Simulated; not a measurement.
# Input and output of a self-consistent single point for Li2CrO2 (P-1, 20 atoms in the cell) (unnamed code)

Computed with r2SCAN+U, default PAW files made with PBE (plane waves; the unnamed code).

Input:

Unnamed-code input:
```yaml
crystal:
  lattice:
    - [3.50564000, 0.00000000, 0.00000000]
    - [-1.21141500, 5.81016400, 0.00000000]
    - [-0.69465700, -1.76083000, 9.86690000]
  atoms:
    - { symbol: Li, position: [0.55689000, 0.51516000, 0.88552000] }
    - { symbol: Li, position: [0.44311000, 0.48484000, 0.11448000] }
    - { symbol: Li, position: [0.05725000, 0.26760000, 0.63403000] }
    - { symbol: Li, position: [0.94275000, 0.73240000, 0.36597000] }
    - { symbol: Li, position: [0.55695000, 0.01523000, 0.38556000] }
    - { symbol: Li, position: [0.44305000, 0.98477000, 0.61444000] }
    - { symbol: Li, position: [0.05732000, 0.76776000, 0.13407000] }
    - { symbol: Li, position: [0.94268000, 0.23224000, 0.86593000] }
    - { symbol: Cr, position: [0.74925000, 0.12734000, 0.12776000], spin: 3.0 }
    - { symbol: Cr, position: [0.25075000, 0.87266000, 0.87224000], spin: 3.0 }
    - { symbol: Cr, position: [0.74911000, 0.62748000, 0.62791000], spin: 3.0 }
    - { symbol: Cr, position: [0.25089000, 0.37252000, 0.37209000], spin: 3.0 }
    - { symbol: O, position: [0.45967000, 0.22029000, 0.96440000] }
    - { symbol: O, position: [0.54033000, 0.77971000, 0.03560000] }
    - { symbol: O, position: [0.96214000, 0.97459000, 0.71258000] }
    - { symbol: O, position: [0.03786000, 0.02541000, 0.28742000] }
    - { symbol: O, position: [0.45970000, 0.72026000, 0.46434000] }
    - { symbol: O, position: [0.54030000, 0.27974000, 0.53566000] }
    - { symbol: O, position: [0.96224000, 0.47484000, 0.21252000] }
    - { symbol: O, position: [0.03776000, 0.52516000, 0.78748000] }
basis:
  ecutwfc: 500.0 eV
kpoints:
  mp_grid: { grid: [5, 3, 2] }
hamiltonian:
  xc: r2scan
  pseudopotentials: { kind: paw }
  hubbard: { sites: [{ species: Cr, l: d, u_eff: 3.7 }] }
magnetization:
  spin_polarized: true
scf:
  occupations: { method: gaussian, width: 0.05 eV }
output:
  forces: true
  eigenvalues: true
  stress: true
```

Log, with long lists cut:

```
WARN dft: RAYON_NUM_THREADS=1 ignored (pool sized by the plan → 1); use --threads N
Li: projections on atomic orbitals take those of the free atom 1s2 2s1, of charge +0.00 (hamiltonian.pseudopotentials.projection_atoms) …
Cr: projections on atomic orbitals take those of the free atom [Ne] 3s2 3p6 3d5 4s1, of charge +0.00 (hamiltonian.pseudopotentials.projection_atoms) …
O: projections on atomic orbitals take those of the free atom [He] 2s2 2p4, of charge +0.00 (hamiltonian.pseudopotentials.projection_atoms) …
Pseudopotentials: kind: paw
Pseudopotential: Li, paw, valence charge 3
Pseudopotential: Cr, paw, valence charge 14
Pseudopotential: O, paw, valence charge 6
Crystal: 20 atoms, lattice volume = 200.972 Å³
Basis set: ecut = 500 eV, 5125 PW (Γ), exchange–correlation on 108×180×300 points (64 copies of the dense FFT grid, shifted against one another)
Bands: 90, of which v1, the nominal top of the filled ones, is band 64 counted from 1 (63 counted from 0)
Symmetry: 2 space group operations
Space group: P-1 (ITA 2), of the structure as read, at distance tolerance 5.9e-5 Å
Magnetic group: BNS 2.4 (UNI 4), of the structure as read, at distance tolerance 5.9e-5 Å
k-points: 16 of 30
PAW frozen core: Cr, regenerated for the run's functional
PAW frozen core: O, regenerated for the run's functional
Initial density: superposition of atomic densities (chi_scale 0.1, normalization cell, long waves kept (reshape's long-wave potential 0.21 eV rms))
Starting moments: Σ|m| = 12 μB on 4 of 20 sites
Initial wavefunctions: pseudopotential atomic-orbital guess
Eigensolver: davidson
Functional: x = r2scan, c = r2scan; τ floored in thin density (d = 2e-4 eV/Å³)
SCF iter   1: F=—  HF=-19723.519817 eV  |F-HF|=—  |Δ(HF+E_count)|=         —  Δρ=7.99e-2 (↑7.99e-2 ↓3.37e-2)  dr2=8.32e0  dr2_τ=2.44e-1  dr2_m=3.93e0  M=16.000 μB ∫|m|=17.130 μB  β_m=1.00  ethr=3.10e-3  ⟨swp⟩=5.8  Hψ=9930  notcnv=0  defer=42
all-band conjugate gradients solve this SCF's bands
preconditioner: auto → Resta (q_TF=auto, 2.531 Å⁻¹)
spin=Collinear: Resta preconditioning applied to the charge; magnetization (m = ρ↑ − ρ↓) channel mixes plain (no charge-response kernel on spin).
SCF iter   2: F=—  HF=-19726.609591 eV  |F-HF|=—  |Δ(HF+E_count)|=    3.09e0  Δρ=2.19e-2 (↑2.19e-2 ↓2.05e-2)  dr2=2.15e0  dr2_τ=5.12e-2  dr2_m=8.09e-2  M=16.000 μB ∫|m|=16.942 μB  β_m=0.30  ethr=3.10e-3  ⟨swp⟩=2.5  Hψ=5806  notcnv=0  defer=485  κ⁻¹=1.0e0(r=1)
   [... lines left out ...]
SCF iter  14: F=—  HF=-19733.150030 eV  |F-HF|=—  |Δ(HF+E_count)|=   8.47e-5  Δρ=3.26e-5 (↑3.26e-5 ↓2.54e-5)  dr2=3.88e-6  dr2_τ=1.25e-7  dr2_m=5.03e-7  M=16.000 μB ∫|m|=16.443 μB  β_m=1.20  ethr=7.47e-8  ⟨swp⟩=2.1  Hψ=4261  notcnv=0  defer=429  [...]
SCF iter  15: F=—  HF=-19733.150035 eV  |F-HF|=—  |Δ(HF+E_count)|=   5.33e-6  Δρ=1.99e-5 (↑1.99e-5 ↓1.90e-5)  dr2=1.58e-6  dr2_τ=3.59e-8  dr2_m=1.63e-8  M=16.000 μB ∫|m|=16.443 μB  β_m=1.20  ethr=3.03e-9  ⟨swp⟩=2.0  Hψ=3806  notcnv=0  defer=429  [...]
SCF iter  16: F=—  HF=-19733.150036 eV  |F-HF|=—  |Δ(HF+E_count)|=   9.36e-7  Δρ=1.14e-5 (↑1.14e-5 ↓1.09e-5)  dr2=5.73e-7  dr2_τ=1.22e-8  dr2_m=2.33e-9  M=16.000 μB ∫|m|=16.443 μB  β_m=1.20  ethr=1.23e-9  ⟨swp⟩=1.8  Hψ=3340  notcnv=0  defer=429  [...]
SCF iter  17: F=-19733.150036 eV  HF=-19733.150036 eV  |F-HF|=1.45e-8  |Δ(HF+E_count)|=   3.51e-7  Δρ=4.04e-6 (↑4.04e-6 ↓3.81e-6)  dr2=9.04e-8  dr2_τ=1.87e-9  dr2_m=7.24e-10  M=16.000 μB ∫|m|=16.443 μB  ethr=7.81e-11  ⟨swp⟩=8.8  Hψ=13045  notcnv=0
SCF 1 converged in 17 iterations: F = -19733.150036 eV  dr2 = 9.04e-8
WARN: an SCF from antiferromagnetic starting moments (0.00, 0.00, 0.00, 0.00, 0.00, 0.00, 0.00, 0.00, -3.66, 3.66, -3.66, 3.66, 0.00, 0.00, 0.00, 0.00, 0.00, …
Stability not checked (another_mixer)
SCF converged after 17 iterations
Magnetization: 16.0000 μB (72.0000 up, 56.0000 down)
Absolute magnetization: 16.4677 μB (∫|ρ↑−ρ↓|, with the PAW one-centre terms)
Spin contamination: 0.0812 ħ² per cell (⟨S²⟩ above its minimum at these occupations)
Per-site moments (μB) at R_I (Å): [(0.0031610288248183965, 0.827336462320074), (0.003161028824818702, 0.8273364623200737), (0.00303714638842935, 0.8239829624326686), (0.0030371463884288925, 0.8239829624326683), (0.0031735528639077384, [...]
Free energy (F): -19733.150036 eV
Harris-Foulkes:  -19733.150036 eV  (|F-HF|=1.45e-8)
Internal energy: -19733.150036 eV  (E = F + TS)
E sigma→0 (E₀):  -19733.150036 eV
Fermi energy:    7.936799 eV
--- Per-component energies (eV) ---
  E_band       = -1935.269483
  E_kinetic    = 2962.096385
  E_local      = -11422.467534  (includes V_loc(G=0)·N_el)
  E_nonlocal   = 459.626590
  E_hartree    = 4592.358793
  E_xc         = -1221.352163
  E_vxc        = -1767.191323  (∫ρ·V_xc dr)
  E_hubbard    = 4.282232  (on-site DFT+U / exact-exchange correction)
  E_vhub       = -25.019594  (the Hubbard potential's part of the band-sum identity)
  E_paw        = -6287.400081  (= ΣΔE_a)
   [... lines left out ...]
       -3.341615       0.138415      -0.256648
        0.138667      -4.220896       0.407818
       -0.256851       0.407737      -2.752649
  P = ⅓ Tr σ = -3.4384 GPa (-34.384 kbar)
  The stress holds the Pulay correction. Without it, at fixed plane waves, as pw.x and ABINIT print it: P = -3.5147 GPa
--- Band table (eV; the first three rows and the last of 32) ---
  k-point 0 ↑: bands = ["-67.8866", "-67.8795", "-67.8768", "-67.8757", "-38.8449", "-38.8330", "-38.8134", "-38.7955", "-38.7422", "-38.7354", "-38.7200", "-38.7196", "-38.1787", "-38.1776", "-38.1761", "-38.1754", "-38.1178", "-38.0675", [...]
  k-point 1 ↑: bands = ["-67.8841", "-67.8832", "-67.8762", "-67.8754", "-38.8415", "-38.8387", "-38.8044", "-38.8025", "-38.7389", "-38.7383", "-38.7199", "-38.7197", "-38.1784", "-38.1779", "-38.1760", "-38.1755", "-38.1017", "-38.1005", [...]
  k-point 2 ↑: bands = ["-67.8850", "-67.8817", "-67.8763", "-67.8755", "-38.8441", "-38.8381", "-38.8079", "-38.7993", "-38.7399", "-38.7367", "-38.7179", "-38.7177", "-38.1786", "-38.1778", "-38.1761", "-38.1754", "-38.1102", "-38.0893", [...]
  k-point 15 ↓: bands = ["-63.1687", "-63.1682", "-63.1656", "-63.1591", "-38.8105", "-38.8067", "-38.7770", "-38.7700", "-38.7543", "-38.7484", "-38.7225", "-38.7222", "-33.7352", "-33.6699", "-33.6656", "-33.6522", "-33.6479", "-33.6463", [...]
Occupation matrices written to occupation_matrices
```

The run converged in 17 iterations.

The starting cell comes from a database of computed structures (which also holds hypothetical and non-ambient phases and stackings), without a prior relaxation at this level. The magnetic order is the one reached from the typed start; others were not searched systematically. With U or open f shells several self-consistent states can exist. The program warned that, by what it read of turns of the moments, another magnetic order lies lower. With a pressure of about -3 GPa the cell is away from its equilibrium volume at this level. The unnamed code's pressure includes its estimate of the finite-basis (Pulay) stress.

These are the values that this program gave, and no reference: magnets with a U can end in a higher state.

Cost on one core of a shared machine: roughly 90 s.
